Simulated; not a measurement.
Abridged output:

```
Relaxation: its limit of steps is 50 (relax.max_steps)
Pseudopotential: N, paw, valence charge 5
Pseudopotential: Zr, paw, valence charge 12
Crystal: 2 atoms, lattice volume = 24.569 Å³
Basis set: ecut = 420 eV, 515 PW (Γ), exchange–correlation on 48×48×48 points (8 copies of the dense FFT grid, shifted against one another)
Bands: 13, of which v1, the nominal top of the filled ones, is band 9 counted from 1 (8 counted from 0)
Symmetry: 16 space group operations
k-points: 834 of 10648
Functional: x = pbe(κ = 0.804, μ = 0.2195149727645171), c = pbe(β = 0.06672455060314922)
SCF iter   1: F=—  HF=-4571.420618 eV  |F-HF|=—  |Δ(HF+E_count)|=         —  Δρ=4.26e-2  dr2=5.57e-1  ethr=3.10e-3  ⟨swp⟩=5.0  Hψ=53473  notcnv=0
SCF iter   2: F=—  HF=-4571.386307 eV  |F-HF|=—  |Δ(HF+E_count)|=   3.43e-2  Δρ=2.95e-2  dr2=2.81e-1  ethr=3.10e-3  ⟨swp⟩=1.0  Hψ=17514  notcnv=0
SCF 1 converged in 6 iterations: F = -4571.339179 eV  dr2 = 1.12e-8
relax step   1: F+E_penalty+E_count = -4571.33917941 eV  Δ(F+E_penalty+E_count) = +0.000e0 eV  max|allowed force component| = 4.930e-32 eV/Å  Δτ_max = 0.0000 Å  P = -2.942 GPa  Ω = 24.569 Å³  fix = [a, b, gamma]  reactions: a -4.621, b -4.621 GPa  (6 SCF iters, dr2 threshold 1.00e-7 eV, accepted)
[... steps on the carried basis left out ...]
relax step   3: F+E_penalty+E_count = -4571.33917931 eV  Δ(F+E_penalty+E_count) = -4.748e-6 eV  max|allowed force component| = 2.268e-30 eV/Å  Δτ_max = 0.0000 Å  P = -3.136 GPa  Ω = 24.588 Å³  energy of the carried Pulay correction = -2.460e-5 eV  fix = [a, b, gamma]  reactions: a -4.703, b -4.703 GPa  (7 SCF iters, dr2 threshold 1.19e-8 eV, accepted)
Crystal: 2 atoms, lattice volume = 24.588 Å³
SCF iter   1: F=—  HF=-4571.339207 eV  |F-HF|=—  |Δ(HF+E_count)|=         —  Δρ=3.75e-6  dr2=3.69e-10  ethr=2.33e-8  ⟨swp⟩=3.1  Hψ=88427  notcnv=0
SCF iter   2: F=—  HF=-4571.339205 eV  |F-HF|=—  |Δ(HF+E_count)|=   2.10e-6  Δρ=1.84e-6  dr2=9.66e-11  ethr=2.17e-12  ⟨swp⟩=2.9  Hψ=21561  notcnv=0
SCF 4 converged in 9 iterations: F = -4571.339205 eV  dr2 = 3.30e-19
SCF converged after 9 iterations
Free energy (F): -4571.339205 eV
Internal energy: -4571.316994 eV  (E = F + TS)
E sigma→0 (E₀):  -4571.328099 eV
Entropy (-TS):   -0.022211 eV (-11.106 meV/atom)
Fermi energy:    17.277471 eV
--- Forces (eV/Å), atoms counted from 1 ---
  atom   1  N     -0.00000000    -0.00000000     0.00000000
  atom   2  Zr     0.00000000     0.00000000     0.00000000
--- Stress (GPa, compression-positive) ---
       -4.702371       0.000000       0.000000
        0.000000      -4.702371       0.000000
        0.000000       0.000000       0.002395
  P = ⅓ Tr σ = -3.1341 GPa (-31.341 kbar)
--- Relaxed structure (3 steps of the walk, 3 accepted, 1 SCFs on fresh bases) ---
  cell:  # Å, volume = 24.5884 Å³
    - [3.276853303, 0.0, 0.0]
    - [0.0, 3.276853303, 0.0]
    - [1.6384266515, -1.6384266515, 2.289895886490833]
  atoms:
    - { symbol: N, position: [-1.7936328844235085e-39, -2.2420411055293856e-40, 0.0] }
    - { symbol: Zr, position: [0.5, 0.5, 0.0] }
```

Task: What was computed, and what are the main results?

Result: ZrN, 2 atoms in the cell, with PBE (PAW; 420 eV plane waves; without spin-orbit coupling), earlier PAW set. The last SCF converged to F = -4571.339205 eV, or -2285.6696 eV per atom, at a pressure of -3.13 GPa. The total energy compares only with runs of the same code, potentials and settings.

The cells carry an imposed strain or load. Stability against distortions was not tested. The final runs are not spin-polarised. The cell was made from ZrN in the rock salt structure (space group Fm-3m, No. 225) by this change: biaxial strain +0.84 %, plane normal [001], relaxed out of plane.

Keys are those of the program.
